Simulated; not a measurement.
We look at the formation energy of Y2C (R-3m) from the elements. Reaction: C (graphite) + 2 Y (hcp) → Y2C (R-3m). The sign is products less reactants. The value is per atom of the solid.

Y2C (R-3m), 3 atoms in the cell, k-point mesh 12×12×12 on the run's own vectors.
```yaml
crystal:
  lattice:
    - [-1.78740, 3.09587, 0.00000]
    - [-3.57480, 0.00000, 0.00000]
    - [-1.78740, 1.03196, 6.04365]
  atoms:
    - { symbol: Y, position: [0.74085, 0.74085, 0.77746] }
    - { symbol: Y, position: [0.25915, 0.25915, 0.22254] }
    - { symbol: C, position: [0.00000, 0.00000, 0.00000] }
```

C (graphite, P6₃/mmc), 4 atoms in the cell, k-point mesh 18×18×6 on the run's own vectors. Conventional cell: a = b = 2.4650 Å, c = 6.7411 Å, α = β = 90.00°, γ = 120.00°.

Y (hcp, P6₃/mmc), 2 atoms in the cell, k-point mesh 24×24×10 on the run's own vectors. Conventional cell: a = b = 3.601 Å, c = 5.623 Å, α = β = 90.00°, γ = 120.00°.

All numbers come from an electronic-structure code, plane waves with PAW, its PAW set soft_1, cutoff 420 eV. The structures are at rest with PBE+D3(BJ). Neutral cells; Fermi-Dirac smearing of at most 0.10 eV in the solids, energies taken to zero width. No zero-point or thermal terms.

**Question.** What value does PBE+D3(BJ) give?

**Answer.** -0.32 eV/atom, for C (graphite) + 2 Y (hcp) → Y2C (R-3m).
